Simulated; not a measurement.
Worked example: self-consistent single point of a sheet of PtS2 (3 atoms in the cell) in the unnamed code

Method: PBE, PAW files (plane waves; the unnamed code).

The input file:

Unnamed-code input:
```yaml
crystal:
  lattice:
    - [3.434741, 0.000000, 0.000000]
    - [-1.717371, 2.974573, 0.000000]
    - [0.000000, 0.000000, 16.792624]
  atoms:
    - { symbol: Pt, position: [-0.016364, -0.000605, 0.499846] }
    - { symbol: S, position: [0.337607, 0.658250, 0.581824] }
    - { symbol: S, position: [0.678757, 0.342355, 0.418330] }
kpoints:
  mp_grid: { grid: [8, 8, 1] }
hamiltonian:
  xc: pbe
  pseudopotentials: { paw: { folder: ./paw }, kind: paw }
scf:
  occupations: { method: gaussian, width: 0.02 Ry }
output:
  forces: true
  eigenvalues: true
  stress: true
```

The program printed (abridged):

```
WARN basis.ecutwfc = 420 eV, the default
WARN dft: RAYON_NUM_THREADS=1 ignored (pool sized by the plan → 1); use --threads N
Pseudopotentials: kind: paw
Pseudopotential: Pt, paw, valence charge 18
Pseudopotential: S, paw, valence charge 6
Crystal: 3 atoms, lattice volume = 171.568 Å³
Basis set: ecut = 420 eV, 3333 PW (Γ), exchange–correlation on 48×48×240 points (8 copies of the dense FFT grid, shifted against one another)
Bands: 19, of which v1, the nominal top of the filled ones, is band 15 counted from 1 (14 counted from 0)
Symmetry: 1 space group operations
Space group: P1 (ITA 1), of the structure as read, at distance tolerance 5.6e-5 Å
k-points: 34 of 64 (time reversal used)
Initial density: superposition of atomic densities (neutral atoms: chi_scale 0, normalization atom)
Initial wavefunctions: pseudopotential atomic-orbital guess
Eigensolver: davidson
Functional: x = pbe(κ = 0.804, μ = 0.2195149727645171), c = pbe(β = 0.06672455060314922)
SCF iter   1: F=—  HF=-14330.997495 eV  |F-HF|=—  |Δ(HF+E_count)|=         —  Δρ=5.78e-2  dr2=7.02e0  ethr=3.10e-3  ⟨swp⟩=8.7  Hψ=4308  notcnv=0
all-band conjugate gradients solve this SCF's bands
preconditioner: auto → none
SCF iter   2: F=—  HF=-14332.453763 eV  |F-HF|=—  |Δ(HF+E_count)|=    1.46e0  Δρ=6.01e-2  dr2=1.40e1  ethr=3.10e-3  ⟨swp⟩=4.5  Hψ=2169  notcnv=0
preconditioner: auto → LDOS
SCF iter   3: F=—  HF=-14329.888420 eV  |F-HF|=—  |Δ(HF+E_count)|=    2.57e0  Δρ=1.79e-2  dr2=9.48e-1  ethr=3.10e-3  ⟨swp⟩=4.0  Hψ=1925  notcnv=0
SCF iter   4: F=—  HF=-14329.748061 eV  |F-HF|=—  |Δ(HF+E_count)|=   1.40e-1  Δρ=6.09e-3  dr2=3.88e-1  ethr=3.10e-3  ⟨swp⟩=2.5  Hψ=1248  notcnv=0
SCF iter   5: F=—  HF=-14329.794849 eV  |F-HF|=—  |Δ(HF+E_count)|=   4.68e-2  Δρ=8.42e-3  dr2=9.72e-1  ethr=1.29e-3  ⟨swp⟩=2.6  Hψ=1214  notcnv=0  recentre
SCF iter   6: F=—  HF=-14329.711330 eV  |F-HF|=—  |Δ(HF+E_count)|=   8.35e-2  Δρ=1.50e-3  dr2=1.16e-2  ethr=1.29e-3  ⟨swp⟩=1.9  Hψ=744  notcnv=0
SCF iter   7: F=—  HF=-14329.710644 eV  |F-HF|=—  |Δ(HF+E_count)|=   6.86e-4  Δρ=3.00e-4  dr2=7.98e-4  ethr=3.86e-5  ⟨swp⟩=2.1  Hψ=1099  notcnv=0
SCF iter   8: F=—  HF=-14329.710580 eV  |F-HF|=—  |Δ(HF+E_count)|=   6.39e-5  Δρ=1.94e-4  dr2=1.03e-4  ethr=2.66e-6  ⟨swp⟩=2.1  Hψ=897  notcnv=0
SCF iter   9: F=—  HF=-14329.710575 eV  |F-HF|=—  |Δ(HF+E_count)|=   4.91e-6  Δρ=2.88e-5  dr2=2.84e-6  ethr=3.44e-7  ⟨swp⟩=2.1  Hψ=1040  notcnv=0
SCF iter  10: F=—  HF=-14329.710515 eV  |F-HF|=—  |Δ(HF+E_count)|=   6.01e-5  Δρ=7.19e-6  dr2=9.82e-8  ethr=3.33e-10  ⟨swp⟩=9.5  Hψ=4581  notcnv=0
SCF iter  11: F=-14329.710515 eV  HF=-14329.710515 eV  |F-HF|=1.03e-8  |Δ(HF+E_count)|=   4.42e-8  Δρ=2.04e-6  dr2=1.33e-8  ethr=3.27e-10  ⟨swp⟩=4.4  Hψ=2887  notcnv=0
SCF 1 converged in 11 iterations: F = -14329.710515 eV  dr2 = 1.33e-8
SCF converged after 11 iterations
Free energy (F): -14329.710515 eV
Harris-Foulkes:  -14329.710515 eV  (|F-HF|=1.03e-8)
Internal energy: -14329.710477 eV  (E = F + TS)
E sigma→0 (E₀):  -14329.710496 eV
Entropy (-TS):   -0.000038 eV (-0.013 meV/atom)
Fermi energy:    -0.095121 eV
--- Per-component energies (eV) ---
  E_band       = -646.403455
  E_kinetic    = 804.761645
  E_local      = -16399.028882  (includes V_loc(G=0)·N_el)
  E_nonlocal   = 272.044417
  E_hartree    = 7723.664401
  E_xc         = -408.900947
  E_vxc        = -435.149556  (∫ρ·V_xc dr)
  E_paw        = -10700.396137  (= ΣΔE_a)
  E_vpaw       = -336.368256  (= ΣTr[D̂ρ^β])
  E_aug_tail   = 0.001120  (compensation charges beyond the density's cutoff)
  E_ewald      = 4378.143907
  E_smearing   = -0.000038  (= −TS)
  E_closure    = -0.000000  (closes the sum)
  Σ components = -14329.710515   (vs F -14329.710515, Δ=0.00e0)
--- Forces (eV/Å), atoms counted from 1 ---
  atom   1  Pt     1.33295353     0.05272329     0.05721998
  atom   2  S     -0.67626554     0.15213405    -0.75022101
  atom   3  S     -0.65668446    -0.20486126     0.69294265
  max |Σ_I F_I| component: 5.84e-5 eV/Å
--- Stress (GPa, compression-positive) ---
        1.215629       0.013062      -0.029933
        0.013062       1.720655       0.457456
       -0.029933       0.457456      -1.850174
  P = ⅓ Tr σ = 0.3620 GPa (3.620 kbar)
  The stress holds the Pulay correction. Without it, at fixed plane waves, as pw.x and ABINIT print it: P = 0.3485 GPa
--- Band table (eV; the first three rows and the last of 34) ---
  k-point 0: bands = ["-99.5599", "-53.7330", "-53.6610", "-53.6355", "-14.9599", "-13.1786", "-6.5505", "-6.1377", "-6.0719", "-3.8614", "-3.8269", "-2.2836", "-2.0809", "-0.9628", "-0.8676", "1.9379", "2.0801", "4.2895", "4.9040"]
  k-point 1: bands = ["-99.5598", "-53.7324", "-53.6656", "-53.6366", "-14.7539", "-13.1740", "-6.3342", "-6.2172", "-5.9604", "-4.2486", "-3.8679", "-2.7468", "-1.8170", "-1.0416", "-0.7561", "1.3024", "1.7388", "4.7196", "5.1730"]
  k-point 2: bands = ["-99.5595", "-53.7309", "-53.6766", "-53.6395", "-14.1990", "-13.1626", "-6.2937", "-5.8259", "-5.7189", "-5.1868", "-3.9906", "-3.2479", "-1.8484", "-1.2170", "-0.9420", "0.7827", "1.5470", "5.4309", "5.6337"]
  k-point 33: bands = ["-99.5591", "-53.7288", "-53.6802", "-53.6551", "-13.4080", "-12.8981", "-7.3584", "-5.8891", "-5.3333", "-4.9911", "-3.3629", "-2.8832", "-2.6481", "-2.5273", "-2.2663", "1.8172", "1.8359", "4.2218", "5.5321"]
```

The run converged in 11 iterations.

The starting cell was generated: these elements placed on a structure prototype, without a prior relaxation; it need not be a known phase or ordering of this composition. Its atoms were displaced at random. Spin-orbit coupling is off. Forces in this geometry exceed 1 eV/Å.
